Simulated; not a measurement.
Consider HfC in the rock salt structure (space group Fm-3m, No. 225; a = 4.6513 Å; relaxed with 0.1 eV smearing). Axes: x, y, z lie along the cube axes.

Calculations: PBE (PAW; 420 eV plane waves; no spin-orbit coupling).

Strains are applied to the cell and any free atomic positions relax; under biaxial strain the out-of-plane vector relaxes too.

One change was made to it. Results:

| quantity | base | after |
|---|---|---|
| pressure (mean of the normal stresses, compression positive) | 0.0 GPa | -6.7 GPa |
| energy relative to the base (free energy F) | 0 meV/atom | +17 meV/atom |

Problem. What was done to the base?
(A) biaxial strain +0.42 %, plane normal [111], relaxed out of plane
(B) biaxial strain +1.67 %, plane normal [111], relaxed out of plane
(C) biaxial strain +2.08 %, plane normal [111], relaxed out of plane
(D) biaxial strain −1.67 %, plane normal [111], relaxed out of plane
(E) biaxial strain −0.42 %, plane normal [111], relaxed out of plane

Solution. C, biaxial strain +2.08 %, plane normal [111], relaxed out of plane. For comparison, the energy relative to the base in the other runs: biaxial strain +1.67 %, plane normal [111], relaxed out of plane gives +11 meV/atom; biaxial strain +0.42 %, plane normal [111], relaxed out of plane gives +0.7 meV/atom; biaxial strain −1.67 %, plane normal [111], relaxed out of plane gives +12 meV/atom; biaxial strain −0.42 %, plane normal [111], relaxed out of plane gives +0.7 meV/atom.

No phonon test of stability was made. The final runs are not spin-polarised.
